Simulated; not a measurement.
Starting structure for Br on the (100) surface of germanium (p(2x2) alternately buckled dimers; a constructed slab, bottom: dihydride, held), one in a cell of 66 Å², started at the site 'top Ge'.

```
CELL_PARAMETERS angstrom
      8.14587     0.00000     0.00000
      0.00000     8.14587     0.00000
      0.00000     0.00000    30.50000
ATOMIC_POSITIONS crystal
  Ge 0.25000 0.00000 0.34812
  Ge 0.75000 0.00000 0.34812
  Ge 0.25000 0.50000 0.34812
  Ge 0.75000 0.50000 0.34812
  Ge 0.25000 0.25000 0.39534
  Ge 0.75000 0.25000 0.39534
  Ge 0.25000 0.75000 0.39534
  Ge 0.75000 0.75000 0.39534
  Ge 0.99798 0.25025 0.44210
  Ge 0.50202 0.24975 0.44210
  Ge 0.99798 0.74975 0.44210
  Ge 0.50202 0.75025 0.44210
  Ge 0.99146 0.00000 0.48903
  Ge 0.50156 0.00000 0.48925
  Ge 0.99844 0.50000 0.48925
  Ge 0.50854 0.50000 0.48903
  Ge 0.24535 0.00000 0.53298
  Ge 0.74599 0.00000 0.53930
  Ge 0.25465 0.50000 0.53298
  Ge 0.75401 0.50000 0.53930
  Ge 0.25000 0.25000 0.57925
  Ge 0.75000 0.25000 0.58772
  Ge 0.25000 0.75000 0.57925
  Ge 0.75000 0.75000 0.58772
  Ge 0.01083 0.23375 0.63209
  Ge 0.48917 0.26625 0.63209
  Ge 0.01083 0.76625 0.63209
  Ge 0.48917 0.73375 0.63209
  Ge 0.07854 0.00000 0.68573
  Ge 0.37519 0.00000 0.65713
  Ge 0.12481 0.50000 0.65713
  Ge 0.42146 0.50000 0.68573
  H  0.39806 0.00000 0.31517
  H  0.10194 0.00000 0.31517
  H  0.89806 0.00000 0.31517
  H  0.60194 0.00000 0.31517
  H  0.39806 0.50000 0.31517
  H  0.10194 0.50000 0.31517
  H  0.89806 0.50000 0.31517
  H  0.60194 0.50000 0.31517
  Br 0.07854 0.00000 0.76638
```

Level of theory: PBE (plane waves to 420 eV, PAW).

Model: 41-atom slab, 11.3 Å thick at the start with caps and adatoms under the adsorbate (thin: gaps and levels are the slab's own), 3x3x1 mesh, Fermi-Dirac 0.01 eV, dipole correction, 24 atoms held, the rest relaxed; start symmetry kept, larger cells not searched; spin-polarised, no spin-orbit, no U, no dispersion correction. Held atoms (counted from 1): 1, 2, 3, 4, 5, 6, 7, 8, 9, 10, 11, 12, 13, 14, 15, 16, 33, 34, 35, 36, 37, 38, 39, 40.

Task: Which atoms move most when this structure relaxes, how far, and what energy is gained?

Result: the energy falls by 0.65 eV. The run ends with a moment of 0.0 μB a cell, a value that depends on the mesh. At the end it is bonded to Ge. In PBE this state lies 0.09 eV over the lowest of the starts that converged ('hollow Ge-Ge-Ge-Ge over Ge at depth 3.2 Å'). Moves over a fifth of the largest (Å, atoms counted from 1):

```tsv
atom	Δx	Δy	Δz
Br41	-0.62	0.00	-0.72
Ge30	0.42	0.00	0.47
Ge29	0.28	0.00	-0.46
```

Path of the relaxation:

| step | E − E_final (eV) | largest force component (eV/Å) |
|---|---|---|
| 1 | 0.653 | 0.637 |
| 2 | 0.333 | 0.472 |
| 4 | 0.071 | 0.244 |
| 5 | 0.035 | 0.095 |
| 6 | 0.033 | 0.198 |
| 7 | 0.019 | 0.106 |
| 11 | 0.000 | 0.037 |
| 13 | 0.000 | 0.008 |
